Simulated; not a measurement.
Consider this model of amorphous In6Ga6Zn14O32.

```yaml
crystal:
  lattice:
    - [9.08749, 0.00000, 0.00000]
    - [0.00000, 9.08749, 0.00000]
    - [0.00000, 0.00000, 9.08749]
  atoms:
    - { symbol: In, position: [0.27089, 0.84089, 0.11793] }
    - { symbol: In, position: [0.82898, 0.81810, 0.74499] }
    - { symbol: In, position: [0.64705, 0.18249, 0.52001] }
    - { symbol: In, position: [0.67095, 0.61566, 0.13632] }
    - { symbol: In, position: [0.52336, 0.80218, 0.85455] }
    - { symbol: In, position: [0.52069, 0.54957, 0.59386] }
    - { symbol: Ga, position: [0.33275, 0.13998, 0.77276] }
    - { symbol: Ga, position: [0.78837, 0.27756, 0.13173] }
    - { symbol: Ga, position: [0.36042, 0.49125, 0.95636] }
    - { symbol: Ga, position: [0.42100, 0.24718, 0.12797] }
    - { symbol: Ga, position: [0.69927, 0.12979, 0.84331] }
    - { symbol: Ga, position: [0.25620, 0.31539, 0.46983] }
    - { symbol: Zn, position: [0.61349, 0.96300, 0.16530] }
    - { symbol: Zn, position: [0.92669, 0.93709, 0.16924] }
    - { symbol: Zn, position: [0.10368, 0.56594, 0.65816] }
    - { symbol: Zn, position: [0.88379, 0.43387, 0.39918] }
    - { symbol: Zn, position: [0.03967, 0.26257, 0.91125] }
    - { symbol: Zn, position: [0.10592, 0.14971, 0.26552] }
    - { symbol: Zn, position: [0.05760, 0.77900, 0.43583] }
    - { symbol: Zn, position: [0.79740, 0.46606, 0.79693] }
    - { symbol: Zn, position: [0.02037, 0.59076, 0.03041] }
    - { symbol: Zn, position: [0.00147, 0.10582, 0.56813] }
    - { symbol: Zn, position: [0.64594, 0.80665, 0.42190] }
    - { symbol: Zn, position: [0.34828, 0.98136, 0.40687] }
    - { symbol: Zn, position: [0.34899, 0.57579, 0.29647] }
    - { symbol: Zn, position: [0.12695, 0.91341, 0.83622] }
    - { symbol: O, position: [0.49707, 0.79098, 0.08933] }
    - { symbol: O, position: [0.04644, 0.79311, 0.68300] }
    - { symbol: O, position: [0.53382, 0.17935, 0.73754] }
    - { symbol: O, position: [0.26589, 0.78497, 0.35075] }
    - { symbol: O, position: [0.02980, 0.47630, 0.83979] }
    - { symbol: O, position: [0.33970, 0.94756, 0.86295] }
    - { symbol: O, position: [0.05266, 0.82627, 0.02803] }
    - { symbol: O, position: [0.29040, 0.49688, 0.55282] }
    - { symbol: O, position: [0.76554, 0.81479, 0.23482] }
    - { symbol: O, position: [0.96948, 0.59801, 0.48845] }
    - { symbol: O, position: [0.11440, 0.12254, 0.76587] }
    - { symbol: O, position: [0.29976, 0.06967, 0.19501] }
    - { symbol: O, position: [0.40964, 0.60722, 0.79818] }
    - { symbol: O, position: [0.05779, 0.27754, 0.43938] }
    - { symbol: O, position: [0.23736, 0.59373, 0.08997] }
    - { symbol: O, position: [0.32261, 0.14084, 0.55335] }
    - { symbol: O, position: [0.71309, 0.93990, 0.91132] }
    - { symbol: O, position: [0.55521, 0.61426, 0.36506] }
    - { symbol: O, position: [0.75446, 0.27756, 0.33731] }
    - { symbol: O, position: [0.74609, 0.64847, 0.89715] }
    - { symbol: O, position: [0.60611, 0.15900, 0.08734] }
    - { symbol: O, position: [0.30283, 0.28655, 0.94366] }
    - { symbol: O, position: [0.80730, 0.06508, 0.65565] }
    - { symbol: O, position: [0.34350, 0.35257, 0.28911] }
    - { symbol: O, position: [0.56325, 0.00403, 0.39014] }
    - { symbol: O, position: [0.52485, 0.44371, 0.06948] }
    - { symbol: O, position: [0.62623, 0.76735, 0.63438] }
    - { symbol: O, position: [0.01422, 0.97779, 0.38175] }
    - { symbol: O, position: [0.86742, 0.48216, 0.15654] }
    - { symbol: O, position: [0.80879, 0.28470, 0.91365] }
    - { symbol: O, position: [0.96283, 0.15284, 0.10722] }
    - { symbol: O, position: [0.70077, 0.40814, 0.61035] }
```

Methods: PBE, scalar-relativistic without spin-orbit coupling; r2SCAN, scalar-relativistic without spin-orbit coupling; HSE06, scalar-relativistic without spin-orbit coupling. Neutral PBE cell, relaxed at the zone centre alone; sampling for its pressure and energy: a 2×2×2 Γ-centred mesh; Fermi-Dirac width 0.02 eV; no spin polarisation. Exact exchange is cut at the faces of this 9 Å cell, which leaves hybrid gaps a finite-size error.

The cell was made by melting and quenching with the CHGNet potential and then relaxed with DFT. O atoms were pushed apart during the dynamics, to hinder bonds among them. The hot cell started wider than the set density and was brought back towards it in steps. It is the lowest in DFT energy of 2 quenches. It is a model cell: composition and starting density were chosen by hand, and all elements were melted together. No dispersion term was used. The simulated quench is rapid and tends to freeze in more defects than a deposited or slowly cooled glass has. A cell of this size samples the disorder only roughly. The volume was free in the relaxation, at fixed shape.

Give the pressure, the energy against reference phases and the spacing of the highest filled and lowest empty levels.


```yaml
Pressure on a 2×2×2 Γ-centred mesh: 0.16 GPa
Largest force and stress component on that mesh (the relaxation ran on the zone centre alone): 0.07 eV/Å and 2.4 GPa
Energy relative to wurtzite ZnO + spinel ZnGa2O4 + bixbyite In2O3 (lowest mix at this level among the phases computed, not always the ambient ones): 0.167 eV/atom
Level gap on a 2×2×2 Γ-centred mesh (PBE): 0.64 eV
Level gap at the zone centre (PBE): 0.66 eV
Level gap at the zone centre (r2SCAN): 1.04 eV
Level gap at the zone centre (HSE06): 2.19 eV
Distance between the nearest levels spread over more than a fifth of the atoms or a third of the atoms of their main element (six at least) (PBE, zone centre): 0.79 eV
```

At PBE and the zone centre, how localised are the states just below and above the Fermi level (participation number: the atoms over which a state spreads)?

The highest filled state is spread over 9.3 atoms' worth, largest on O36, with weights by element (charge in smoothed Voronoi cells) O 0.77, Zn 0.21, In 0.01. The lowest empty state is spread over 54.2 atoms' worth, largest on In3, with weights by element (charge in smoothed Voronoi cells) O 0.49, Zn 0.26, In 0.16.

At PBE the levels at the filled edge of the gap are localised (band-tail or defect states).

Cut-offs for bonds: In-In 3.12 Å, In-Ga 2.90 Å, In-Zn 2.90 Å, In-O 2.74 Å, Ga-Ga 2.68 Å, Ga-Zn 2.68 Å, Ga-O 2.54 Å, Zn-Zn 2.68 Å, Zn-O 2.62 Å, O-O 1.58 Å. Two cations that share two anions don't count as bonded, nor two that share one unless they lie closer than In-In 3.04 Å, In-Ga 2.82 Å, In-Zn 2.82 Å, Ga-Ga 2.61 Å, Ga-Zn 2.61 Å, Zn-Zn 2.61 Å.
